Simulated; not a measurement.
This concerns the energy of configuration A over configuration B. The value is E(A) − E(B).

Cell A: a slab of composition Co3Si18H built on Si (diamond, Fd-3m) (111), with 15 atoms on that crystal's sites, 22 atoms, hexagonal cell of 3.87 Å (13.0 Å²), symmetry P3m1 within 0.02 Å, 27.4 Å thick under 16 Å of vacuum, in-plane vectors held at the crystal's; planes from bottom to top: H | Si × 12 | CoSi | Si × 2 | Co | Si × 2 | Co | Si, its two faces unlike (dipole correction applied); foreign atoms: H bound to 1 Si at 1.50 Å; Co bound to 8 Si at 2.27–2.48 Å; Co bound to 8 Si at 2.27–2.37 Å; Co bound to 7 Si at 2.30–2.36 Å; spin state with PBE: no moments, k-point mesh 9×9×1.
```yaml
crystal:
  lattice:
    - [3.86767, 0.00000, 0.00000]
    - [1.93383, 3.34950, 0.00000]
    - [0.00000, 0.00000, 43.53858]
  atoms:
    - { symbol: H, position: [0.66667, 0.66667, 0.18237] }
    - { symbol: Si, position: [0.66667, 0.66667, 0.21694] }
    - { symbol: Si, position: [0.00000, 0.00000, 0.23442] }
    - { symbol: Si, position: [0.00000, 0.00000, 0.28875] }
    - { symbol: Si, position: [0.33333, 0.33333, 0.30690] }
    - { symbol: Si, position: [0.33333, 0.33333, 0.36128] }
    - { symbol: Si, position: [0.66667, 0.66667, 0.37941] }
    - { symbol: Si, position: [0.66667, 0.66667, 0.43381] }
    - { symbol: Si, position: [0.00000, 0.00000, 0.45194] }
    - { symbol: Si, position: [0.00000, 0.00000, 0.50637] }
    - { symbol: Si, position: [0.33333, 0.33333, 0.52444] }
    - { symbol: Si, position: [0.33333, 0.33333, 0.57888] }
    - { symbol: Si, position: [0.66667, 0.66667, 0.60026] }
    - { symbol: Si, position: [0.33333, 0.33333, 0.64423] }
    - { symbol: Co, position: [0.66667, 0.66667, 0.65369] }
    - { symbol: Si, position: [0.00000, 0.00000, 0.67516] }
    - { symbol: Si, position: [0.66667, 0.66667, 0.71055] }
    - { symbol: Co, position: [0.00000, 0.00000, 0.72719] }
    - { symbol: Si, position: [0.33333, 0.33333, 0.74562] }
    - { symbol: Si, position: [0.00000, 0.00000, 0.78059] }
    - { symbol: Co, position: [0.33333, 0.33333, 0.79840] }
    - { symbol: Si, position: [0.66667, 0.66667, 0.81239] }
```

Cell B: a slab of composition Co3Si18H built on Si (diamond, Fd-3m) (111), with 15 atoms on that crystal's sites, 22 atoms, hexagonal cell of 3.87 Å (13.0 Å²), symmetry P3m1 within 0.02 Å, 27.7 Å thick under 17 Å of vacuum, in-plane vectors held at the crystal's; planes from bottom to top: H | Si × 13 | Co | Si × 2 | Co | Si × 2 | Co | Si, its two faces unlike (dipole correction applied); foreign atoms: H bound to 1 Si at 1.50 Å; Co bound to 7 Si at 2.26–2.33 Å; Co bound to 8 Si at 2.33–2.37 Å; Co bound to 7 Si at 2.28–2.35 Å; spin state with PBE: no moments, k-point mesh 9×9×1.
```yaml
crystal:
  lattice:
    - [3.86767, 0.00000, 0.00000]
    - [1.93383, 3.34950, 0.00000]
    - [0.00000, 0.00000, 44.32231]
  atoms:
    - { symbol: H, position: [0.66667, 0.66667, 0.18397] }
    - { symbol: Si, position: [0.66667, 0.66667, 0.21790] }
    - { symbol: Si, position: [0.00000, 0.00000, 0.23505] }
    - { symbol: Si, position: [0.00000, 0.00000, 0.28838] }
    - { symbol: Si, position: [0.33333, 0.33333, 0.30615] }
    - { symbol: Si, position: [0.33333, 0.33333, 0.35955] }
    - { symbol: Si, position: [0.66667, 0.66667, 0.37733] }
    - { symbol: Si, position: [0.66667, 0.66667, 0.43076] }
    - { symbol: Si, position: [0.00000, 0.00000, 0.44854] }
    - { symbol: Si, position: [0.00000, 0.00000, 0.50198] }
    - { symbol: Si, position: [0.33333, 0.33333, 0.51981] }
    - { symbol: Si, position: [0.33333, 0.33333, 0.57327] }
    - { symbol: Si, position: [0.66667, 0.66667, 0.59100] }
    - { symbol: Si, position: [0.66667, 0.66667, 0.64451] }
    - { symbol: Co, position: [0.00000, 0.00000, 0.65924] }
    - { symbol: Si, position: [0.33333, 0.33333, 0.67242] }
    - { symbol: Si, position: [0.00000, 0.00000, 0.71015] }
    - { symbol: Co, position: [0.33333, 0.33333, 0.72493] }
    - { symbol: Si, position: [0.66667, 0.66667, 0.74264] }
    - { symbol: Si, position: [0.33333, 0.33333, 0.77751] }
    - { symbol: Co, position: [0.66667, 0.66667, 0.79418] }
    - { symbol: Si, position: [0.00000, 0.00000, 0.80813] }
```

All numbers come from an electronic-structure code, plane waves with PAW, its PAW set soft_1, cutoff 420 eV, 500 eV for r2SCAN. The structures are at rest with PBE, within the held lattices; other levels are single points on them. Neutral cells; Fermi-Dirac smearing of at most 0.05 eV in the solids, energies taken to zero width. The lattices are those relaxed with PBE or held as stated, so at other levels the solids can be strained, which adds to the spread. Larger cells are relaxed from a start prepared with the learned potential CHGNet till forces fall under 0.03 eV/Å, which some starts already meet. A dispersion term (D3(BJ), or D4 for r2SCAN) was computed beside these levels and is taken off wherever the name lacks it. Space groups of crystals are read within 0.01 Å. Nuclei at rest; no vibrational terms. The structures are the rest points that the relaxations reached, not proven lowest. Values are for these cell sizes. Cell A has symmetry P3m1 within 0.02 Å and got no random move, so less symmetric positions, which may lie lower, weren't tried. Cell B has symmetry P3m1 within 0.02 Å and got no random move, so less symmetric positions, which may lie lower, weren't tried.

### Question
What value does PBE give?

### Answer
-0.18 eV for A less B, so A lies lower.

### Question
How does the value move with the functional?

### Answer
| Functional | value (eV) | less PBE |
|---|---|---|
| r2SCAN | -0.09 | 0.09 |

The levels shown span 0.09 eV, from PBE (-0.18) to r2SCAN (-0.09).
